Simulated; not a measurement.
Base system: SnO2 in the rutile structure (space group P4_2/mnm, No. 136; a = 4.769 Å, c = 3.212 Å). Axes: x, y, z lie along a, b, c of the conventional cell.

Method: PBEsol (PAW, no spin-orbit coupling).

Before the change:

The band gap is 0.92 eV. The shortest interatomic distance is 2.066 Å.

Perturbation: tensile biaxial strain of 1.80 % in the plane normal to [001], as in epitaxy on a mismatched substrate; the out-of-plane cell vector and the atoms relax.

Q: Predict the new band gap, out-of-plane strain and shortest interatomic distance.

A: The band gap falls by 0.145 eV, from 0.92 eV to 0.77 eV; the out-of-plane strain comes out as -1.18 %; the shortest interatomic distance rises by 0.004 Å, from 2.066 Å to 2.070 Å.

Stability against distortions was not tested.
